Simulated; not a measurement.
Worked example: self-consistent single point of CrNi₃ (P4mm, 4 atoms in the cell) in the unnamed code.

Level of theory: PBEsol, default PAW files made with PBE (plane waves; the unnamed code).

```xyz
4
Lattice="3.5552 0.0000 0.0000 0.0000 3.5552 0.0000 0.0000 0.0000 3.5552" Properties=species:S:1:pos:R:3 pbc="T T T"
Cr     0.0000     0.0000     0.0500
Ni     0.0000     1.7776     1.7776
Ni     1.7776     0.0000     1.7776
Ni     1.7776     1.7776     0.0000
```
Moments meant for the start (each program seeds them in its own way; μB, in the order of the atoms Cr Ni Ni Ni): 3.0 0.0 0.0 0.0.

Reference input (self-consistent single point, DFT, PBEsol, plane waves, default PAW files made with PBE): basis.ecutwfc = 420 eV; kpoints.mp_grid.grid = 9 9 9; hamiltonian.xc = pbesol; hamiltonian.pseudopotentials = {kind: paw} (the program's default PAW files); magnetization.spin_polarized = true; scf.occupations.method = gaussian; scf.occupations.width = 0.1 eV. This run's input differs from it in these lines:

Unnamed-code input:
```diff
@@ -14,3 +14,3 @@
   mp_grid:
-    grid: [9, 9, 9]
+    grid: [12, 12, 12]
 hamiltonian:
@@ -24,3 +24,3 @@
     method: gaussian
-    width: 0.1
+    width: 0.02
 output:
```

Output (repeated stretches shortened):

```
SCF iter   1: F=—  HF=-20763.861915 eV  |F-HF|=—  |Δ(HF+E_count)|=         —  Δρ=1.39e-1 (↑1.39e-1 ↓6.66e-2)  dr2=1.19e1  dr2_m=2.14e0  M=1.928 μB ∫|m|=1.974 μB  β_m=0.30  ethr=3.10e-3  ⟨swp⟩=4.9  Hψ=51800  notcnv=0  defer=2
Mixer restart at iter 1: flushing history
all-band conjugate gradients solve this SCF's bands
preconditioner: auto → Kerker (q_TF=auto, 2.923 Å⁻¹)
   [... lines left out ...]
SCF iter  15: F=—  HF=-20764.034891 eV  |F-HF|=—  |Δ(HF+E_count)|=   8.36e-9  Δρ=1.05e-5 (↑1.05e-5 ↓7.82e-6)  dr2=1.28e-7  dr2_m=8.15e-10  M=2.133 μB ∫|m|=2.492 μB  β_m=0.96  ethr=7.60e-12  ⟨swp⟩=2.0  Hψ=24952  notcnv=0  defer=1109
SCF iter  16: F=-20764.034891 eV  HF=-20764.034891 eV  |F-HF|=3.44e-9  |Δ(HF+E_count)|=   6.80e-9  Δρ=1.60e-6 (↑1.60e-6 ↓1.30e-6)  dr2=3.37e-9  dr2_m=1.46e-11  M=2.133 μB ∫|m|=2.492 μB  ethr=7.60e-12  ⟨swp⟩=7.3  Hψ=58073  notcnv=0
SCF 1 converged in 16 iterations: F = -20764.034891 eV  dr2 = 3.37e-9
Magnetization: 2.1331 μB (35.0666 up, 32.9334 down)
Absolute magnetization: 2.6505 μB (∫|ρ↑−ρ↓|, with the PAW one-centre terms)
Spin contamination: 0.2065 ħ² per cell (⟨S²⟩ above its minimum at these occupations)
Per-site moments (μB) at R_I (Å): [(2.0348290787894827, 1.0225044216226833), (-0.021356120722618673, 1.0225044216226833), (-0.02135612072261884, 1.0225044216226833), (-0.0220430720649073, 1.0369844866564124)]
Free energy (F): -20764.034891 eV
Internal energy: -20764.034243 eV  (E = F + TS)
E sigma→0 (E₀):  -20764.034567 eV
Entropy (-TS):   -0.000648 eV (-0.162 meV/atom)
Fermi energy:    18.007652 eV
--- Forces (eV/Å), atoms counted from 1 ---
  atom   1  Cr     0.00000000     0.00000000    -0.33564819
   [... lines left out ...]
  atom   4  Ni     0.00000000     0.00000000     0.04827221
--- Stress (GPa, compression-positive) ---
      -10.104900       0.000000       0.000000
        0.000000     -10.104900       0.000000
        0.000000       0.000000     -10.080124
  P = ⅓ Tr σ = -10.0966 GPa (-100.966 kbar)
  The stress holds the Pulay correction. Without it, at fixed plane waves, as pw.x and ABINIT print it: P = -10.1577 GPa
```

The run converged in 16 iterations. Against the reference run the free energy rises by 1.1 meV/atom, the pressure moves little (-10.01 to -10.10 GPa), the largest force hardly changes (0.339 to 0.336 eV/Å) and the size of the net moment hardly changes (0.54 to 0.53 μB/atom).

The starting cell comes from a database of computed structures (which also holds hypothetical and non-ambient phases and stackings), without a prior relaxation at this level. Its lattice was rescaled by up to half a per cent. One atom was moved a little off its site on purpose. Only a start with the moment on Cr alone was run. It ends with very small Ni moments opposite to that of Cr, and starts with moments on Ni, parallel or antiparallel to Cr, were not compared. With a pressure of about -10 GPa the cell is away from its equilibrium volume at this level. The unnamed code's pressure includes its estimate of the finite-basis (Pulay) stress.

Cost on one core of a shared machine: roughly 2 min.
